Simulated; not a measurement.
Band offsets of GaP less AlP at a (001) junction, both in the zinc blende type on the lattice of Si, plain interfaces, from a 6/6 superlattice relaxed at PBE. Every level ran on that geometry; hybrids on coarser meshes.

Levels used, each named beside its values: PBE (plane waves to 420 eV, PAW); PBE with spin-orbit coupling (plane waves to 420 eV, PAW); HSE06 (plane waves to 420 eV, PAW); HSE06 with spin-orbit coupling (plane waves to 420 eV, PAW). Geometries and values that name no level are of the first. Values not marked SOC have no spin–orbit coupling; PBE gaps are too small against experiment. Its k-point mesh 6×6×1, Fermi–Dirac width 0.01 eV. HSE06 ran on meshes of its own (5×5×4, 4×4×1, 4×4×3); its edges and gaps are taken over the mesh and over extra points off it, mostly where PBE has its edges.

```json
[
 {"level": "PBE", "valence offset (eV)": "+0.49", "conduction offset (eV)": "+0.49", "alignment": "type II"},
 {"level": "PBE+SOC", "valence offset (eV)": "+0.50", "conduction offset (eV)": "+0.49", "alignment": "type II"},
 {"level": "HSE06 edges, PBE line-up", "valence offset (eV)": "___", "conduction offset (eV)": "___", "alignment": "___"},
 {"level": "HSE06", "valence offset (eV)": "___", "conduction offset (eV)": "___", "alignment": "–"},
 {"level": "HSE06+SOC", "valence offset (eV)": "___", "conduction offset (eV)": "___", "alignment": "___"}
]
```

Problem. Complete the blanks.

Solution. 
- HSE06 edges, PBE line-up, valence offset (eV): +0.53
- HSE06 edges, PBE line-up, conduction offset (eV): +0.52
- HSE06 edges, PBE line-up, alignment: type II
- HSE06, valence offset (eV): +0.53
- HSE06, conduction offset (eV): +0.52
- HSE06+SOC, valence offset (eV): +0.54
- HSE06+SOC, conduction offset (eV): +0.52
- HSE06+SOC, alignment: type II

Against the last row, PBE's valence offset differs by -0.05 eV and its conduction offset by -0.03 eV (PBE less that row).
